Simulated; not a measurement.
# By hand: energy of the reaction between neutral defects in BaTiO3 (P4mm)

We look at the energy of the reaction between neutral defects in BaTiO3 (P4mm). Reaction: cell B + NH3 (gas) → cell A + 2 H2 (gas). The sign is products less reactants.

A: a supercell of 40 sites of BaTiO3 (P4mm) with N on an O site (2 Ti at 1.86 Å); H on an O site (2 Ti at 2.12–2.14 Å and 4 Ba at 2.82–2.86 Å); H on an O site (2 Ti at 2.00 Å); H on an O site (2 Ti at 1.98 Å); the closest two of these centres are 4.0 Å apart, the farthest 7.0 Å; partly filled levels (a metallic host or states in the gap) with PBE; spin state with PBE: run without spin.

B: a supercell of 40 sites of BaTiO3 (P4mm) with four times H on an O site (2 Ti at 1.99 Å); the closest two of these centres are 4.0 Å apart, the farthest 7.0 Å; partly filled levels (a metallic host or states in the gap) with PBE; spin state with PBE: run without spin.

Setting: static, neutral cells (PAW) whose structures rest at the PBE level. The program runs with its default PAW set. Other levels take these structures. The lattices are those relaxed with PBE, so at other levels the solids can be strained, which adds to the spread. Larger cells are relaxed from a start prepared with the learned potential CHGNet, on a coarser mesh till forces fall under 0.03 eV/Å, which some starts already meet. A dispersion term (D3(BJ), or D4 for r2SCAN) was computed beside these levels and is taken off wherever the name lacks it. The runs are scalar-relativistic, without spin-orbit coupling. Cell B has symmetry Imma within 0.02 Å and got no random move, so less symmetric positions, which may lie lower, weren't tried.

Total energies of the cells in eV, at zero smearing width. They compare only within one column; the weights balance every element.

| cell | atoms | weight | PBE | LDA |
|---|---|---|---|---|
| A: BaTiO3:3 H_O + N_O | 40 | +1 | -79432.11669 | -77427.49903 |
| B: BaTiO3:4 H_O | 40 | −1 | -79061.68702 | -77066.77237 |
| H2 (gas) | 2 | +2 | -31.74439 | -30.95270 |
| NH3 (gas) | 4 | −1 | -432.63825 | -421.45759 |

PBE: (-79432.11669) − (-79061.68702) + 2 × (-31.74439) − (-432.63825) = -1.280 eV.

LDA: (-77427.49903) − (-77066.77237) + 2 × (-30.95270) − (-421.45759) = -1.174 eV.

What follows from the PBE value: Per mole of the reaction as written, -1.280 eV × 96.485 = -123.5 kJ.
